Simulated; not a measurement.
**Pressure series in AlRu**

The reference is AlRu in the CsCl type structure (space group Pm-3m, No. 221; a = 2.9763 Å).

Cell and atoms are relaxed at each pressure.

Levels (PAW): PBEsol (420 eV, spin-orbit coupling left out); r2SCAN (500 eV, scalar-relativistic without spin-orbit coupling); PBEsol+SOC (420 eV, with spin-orbit coupling).

Pressures by level, all at the geometries relaxed with PBEsol:

| case | PBEsol | r2SCAN | PBEsol+SOC |
|---|---|---|---|
| base | 0.0 GPa | 1.4 GPa | 0.1 GPa |
| P = −2 GPa | -2.0 GPa | -0.7 GPa | -2.0 GPa |
| P = 0.3 GPa | 0.3 GPa | … | 0.3 GPa |
| P = 0.7 GPa | 0.7 GPa | 2.1 GPa | 0.7 GPa |
| P = 1.5 GPa | 1.5 GPa | 2.9 GPa | 1.5 GPa |
| P = 3 GPa | 3.0 GPa | 4.5 GPa | 3.0 GPa |
| P = 7.5 GPa | 7.5 GPa | … | 7.5 GPa |
| P = 10 GPa | 10.0 GPa | 11.7 GPa | 10.0 GPa |

Problem. Complete the table.

Solution. 
- P = 0.3 GPa, r2SCAN: 1.7 GPa
- P = 7.5 GPa, r2SCAN: 9.1 GPa

Higher levels are single points at the geometry relaxed with the first level. The spin-orbit shifts are approximate. No symmetry-breaking start was tried, so stability is untested.
